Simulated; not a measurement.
Start from Lu in the hcp (Mg type) structure (space group P6_3/mmc, No. 194; relaxed with 0.1 eV smearing).

```
CELL_PARAMETERS angstrom
      3.50616     0.00000     0.00000
     -1.75308     3.03643     0.00000
      0.00000     0.00000     5.48202
ATOMIC_POSITIONS crystal
  Lu 0.33333 0.66667 0.75000
  Lu 0.66667 0.33333 0.25000
```

Cartesian axes are those of the cell as printed.

All numbers come from PBE, no spin-orbit coupling.

It is then changed as follows: every lattice vector is shortened by 1.80 %, atoms relaxed at fixed cell.

### Question
Predict the stress tensor and what it implies for the stiffness.

### Answer
Stress of the strained cell less that of the base (GPa, compression positive):
```
    2.8     0.0     0.0
    0.0     2.8     0.0
    0.0     0.0     2.7
```

Then B = −ΔP/(ΔV/V₀) with ΔV/V₀ = -0.0530 gives secant stiffness values (nonlinear terms included at this strain): B (at held cell shape, above the free-shape value) ≈ 52 GPa.

As a check, the harmonic strain energy −½ V₀ Δσ:ε is 13 meV/atom; the computed energy rise is 13 meV/atom.

No phonon test of stability was made.
